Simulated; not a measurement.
Structures of equal composition on the (111)B surface of zinc-blende GaAs (As plane on top): 2x2 In adatom at H3; 2x2 In adatom at T4. The slabs share one bottom face, and each structure is named by its start. These are constructed structures in small cells; real faces may alloy, dewet or reconstruct in larger ones, and not all known structures of the face are among them. Slabs of about 14 Å with all that they carry, Fermi-Dirac smearing of 0.025 eV. Bottom of the slabs: H caps. Relaxed from the named starts with such symmetry as they have, on meshes of like density; energies extrapolated to zero smearing; no spin-orbit coupling, no U. Spin-polarised runs, if any, are marked in brackets, and their order is one that fits the cell; the others ran without spin. Where a second, spin-polarised start was run, the lower counts.

Host crystal: zinc-blende GaAs, with a band gap (PBE, scalar-relativistic without spin-orbit coupling).

All values below come from PBE (plane waves to 420 eV, PAW).

Task: Order them by energy per 1x1 cell (lowest first) at the level PBE.

Result: 2x2 In adatom at H3 (0.000 eV, no gap over 0.04 eV on the mesh), 2x2 In adatom at T4 (0.013 eV, a narrow gap of 0.04 eV by band count)
